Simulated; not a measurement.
**Ag (P6_3/mmc): band-structure transport figures**

Here is the system:

```yaml
crystal:
  lattice:
    - [2.86589, 0.00000, 0.00000]
    - [-1.43295, 2.48194, 0.00000]
    - [0.00000, 0.00000, 4.70218]
  atoms:
    - { symbol: Ag, position: [0.33333, 0.66667, 0.25000] }
    - { symbol: Ag, position: [0.66667, 0.33333, 0.75000] }
```

All values below come from PBEsol, rigid bands (plane waves, PAW, scalar-relativistic). Geometry: cell and atoms relaxed with PBEsol.

| Quantity | Value |
|---|---|
| density of states at the Fermi level | 0.577 states/(eV·cell), both spins |
| bare Sommerfeld coefficient | 0.68 mJ/(mol of atoms·K²) |
| Drude plasma energy | 9.1 eV |
| root-mean-square Fermi velocity | 1.3e6 m/s |
| resistivity times τ | 6.0 ×10⁻²² Ω·m·s |

A metal at this level (no band gap); rigid bands, thermally averaged at 300 K, both spins. Spin-orbit coupling is left out. τ is one relaxation time for all states.

Ag (P6_3/mmc) is not the form stable at room temperature and pressure; it is a metastable, high-pressure, high- or low-temperature or hypothetical form.
